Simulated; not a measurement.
Consider SnSe in the GeS type structure (space group Pnma, No. 62; a = 11.492 Å, b = 4.169 Å, c = 4.385 Å; layered, stacked along the Cartesian x axis).

All numbers come from PBE-D3(BJ), no spin-orbit coupling, earlier PAW set.

Before the change:

```
Quantity                         Value
-----------------------------  -------
Shortest interatomic distance  2.766 Å
```

Now apply this change: a free-standing slab of 3 layers (6 atoms, 2 a layer) is cut normal to the stacking axis, with 15 Å of vacuum and the in-plane cell relaxed.

### Question
Estimate the effect on the excess energy per area of both faces, shortest interatomic distance and thickness between the outermost nuclei.

### Answer
The excess energy per area of both faces (slab less bulk energy over the cell's area: twice a surface energy) comes out as 0.85 J/m²; the shortest interatomic distance drops by 0.0685 Å to 2.697 Å; the thickness between the outermost nuclei comes out as 6.11 Å.

The excess energy carries the mismatch between the slab's and the bulk's meshes. Stability against distortions was not tested. The program warned that a D3 coordination switch lies within reach, so dispersion energies are less smooth here.
